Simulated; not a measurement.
A set of related cells and their size of the site moment on Cr.

Cell A: a sheet of composition Cr2I6, 8 atoms, hexagonal cell of 7.00 Å (42.4 Å²), symmetry P-31m, 3.1 Å thick under 16 Å of vacuum, in-plane vectors relaxed; planes from bottom to top: I3 | Cr2 | I3; a model cell; spin state with PBE: parallel moments, net moment 6.0 μB a cell, k-point mesh 6×6×1.
```
CELL_PARAMETERS angstrom
      7.00078     0.00000     0.00000
     -3.50039     6.06286     0.00000
      0.00000     0.00000    19.10692
ATOMIC_POSITIONS crystal
  Cr 0.33333 0.66667 0.50000
  Cr 0.66667 0.33333 0.50000
  I  0.35979 0.00000 0.58180
  I  0.00000 0.35979 0.58180
  I  0.64021 0.64021 0.58180
  I  0.64021 0.00000 0.41820
  I  0.00000 0.64021 0.41820
  I  0.35979 0.35979 0.41820
```

Cell B: a sheet of composition Cr2I6, 8 atoms, hexagonal cell of 6.99 Å (42.4 Å²), symmetry P-31m, 3.1 Å thick under 16 Å of vacuum, in-plane vectors relaxed; planes from bottom to top: I3 | Cr2 | I3; a model cell; spin state with PBE: moments up on 1 and down on 1 atoms, net moment 0.0 μB a cell, k-point mesh 6×6×1.
```yaml
crystal:
  lattice:
    - [6.99466, 0.00000, 0.00000]
    - [-3.49733, 6.05755, 0.00000]
    - [0.00000, 0.00000, 19.10692]
  atoms:
    - { symbol: Cr, position: [0.33333, 0.66667, 0.50000] }
    - { symbol: Cr, position: [0.66667, 0.33333, 0.50000] }
    - { symbol: I, position: [0.36093, 0.00000, 0.58212] }
    - { symbol: I, position: [0.00000, 0.36093, 0.58212] }
    - { symbol: I, position: [0.63907, 0.63907, 0.58212] }
    - { symbol: I, position: [0.63907, 0.00000, 0.41788] }
    - { symbol: I, position: [0.00000, 0.63907, 0.41788] }
    - { symbol: I, position: [0.36093, 0.36093, 0.41788] }
```
Directions of the spins with PBE, in the order of the atoms (0 for none): + - 0 0 0 0 0 0.

Cell C: a sheet of composition Cr4I12, 16 atoms, oblique cell of 14.01 × 7.00 Å (84.9 Å²), symmetry C2/m, 3.1 Å thick under 16 Å of vacuum, in-plane vectors relaxed; planes from bottom to top: I6 | Cr4 | I6; a model cell; spin state with PBE: moments up on 2 and down on 2 atoms, net moment 0.0 μB a cell, k-point mesh 6×6×1.
```xyz
16
Lattice="14.0052 0.0011 0.0000 -3.5008 6.0636 0.0000 0.0000 0.0000 19.1069" Properties=species:S:1:pos:R:3 pbc="T T T"
Cr     0.0002     4.0425     9.5535
Cr     3.5016     2.0217     9.5535
I      2.5241     0.0047    11.1188
I     -1.2569     2.1770    11.1148
I      2.2357     3.8805    11.1188
I      4.4785    -0.0041     7.9882
I     -2.2439     3.8866     7.9921
I      1.2661     2.1836     7.9882
Cr     7.0027     4.0430     9.5535
Cr    10.5042     2.0222     9.5535
I      9.5267     0.0052    11.1188
I      5.7457     2.1776    11.1148
I      9.2383     3.8811    11.1188
I     11.4811    -0.0036     7.9882
I      4.7587     3.8871     7.9921
I      8.2687     2.1841     7.9882
```
Directions of the spins with PBE, in the order of the atoms (0 for none): + + 0 0 0 0 0 0 - - 0 0 0 0 0 0.

Cell D: a sheet of composition Cr4I12, 16 atoms, oblique cell of 14.01 × 7.00 Å (85.0 Å²), symmetry C2/m, 3.1 Å thick under 16 Å of vacuum, in-plane vectors relaxed; planes from bottom to top: I6 | Cr4 | I6; a model cell; spin state with PBE: moments up on 2 and down on 2 atoms, net moment 0.0 μB a cell, k-point mesh 6×6×1.
```
CELL_PARAMETERS angstrom
     14.01458     0.00569     0.00000
     -3.50118     6.06422     0.00000
      0.00000     0.00000    19.10692
ATOMIC_POSITIONS crystal
  Cr 0.16672 0.66672 0.50000
  Cr 0.33328 0.33328 0.50000
  I  0.18024 0.99975 0.58184
  I  0.00000 0.36147 0.58191
  I  0.31976 0.63927 0.58184
  I  0.31976 0.00025 0.41816
  I  0.00000 0.63853 0.41809
  I  0.18024 0.36073 0.41816
  Cr 0.66672 0.66672 0.50000
  Cr 0.83328 0.33328 0.50000
  I  0.68024 0.99975 0.58184
  I  0.50000 0.36147 0.58191
  I  0.81976 0.63927 0.58184
  I  0.81976 0.00025 0.41816
  I  0.50000 0.63853 0.41809
  I  0.68024 0.36073 0.41816
```
Directions of the spins with PBE, in the order of the atoms (0 for none): + - 0 0 0 0 0 0 - + 0 0 0 0 0 0.

Plane-wave PAW calculations with the program, its default PAW set, cutoff 420 eV, 500 eV for r2SCAN. The structures are at rest with PBE; other levels are single points on them. Neutral cells; Fermi-Dirac smearing of at most 0.05 eV in the solids, energies taken to zero width. The lattices are those relaxed with PBE, so at other levels the solids can be strained, which adds to the spread. Cells are local rest points, mostly with their start's symmetry. The runs are scalar-relativistic, without spin-orbit coupling. No Hubbard U is applied. Spin states are those reached from the starting moments, not proven ground states. A dispersion term ran beside these levels; it doesn't touch the electrons. Spin density integrated in a sphere around each atom; mean over the atoms, with the range where they differ.

Values (μB):

| cell | PBE | r2SCAN |
|---|---|---|
| A | 2.96 | 3.08 |
| B | 2.91 | 3.03 |
| C | 2.94 | 3.05 |
| D | 2.92 | 3.04 |

With PBE the value differs by no more than 0.05 μB between the cells. With r2SCAN the value is lowest for B and highest for A.
